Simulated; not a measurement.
We consider antifluorite Li₂S, described by PBE (PAW).

Run with plane-wave cutoff 520 eV, 10×10×10 k mesh, scalar-relativistic PAW data made under PBE.

The cell has the measured lattice: a = b = c = 5.7098 Å, α = β = γ = 90.00°.

Predict the polycrystal shear modulus (Hill average), Young modulus, elastic constant C44, Poisson ratio, elastic constant C11 and elastic constant C12.


* **polycrystal shear modulus (Hill average)**: 33.0 GPa
* **Young modulus**: 77.7 GPa
* **elastic constant C44**: 33.2 GPa
* **Poisson ratio**: 0.179
* **elastic constant C11**: 83.8 GPa
* **elastic constant C12**: 18.6 GPa

Note: the cell isn't this level's own, so it is under some stress, which shifts stiffness and frequencies.

Elastic constants are with the ions relaxed.

The computed numbers hold no vibrational or temperature effects.
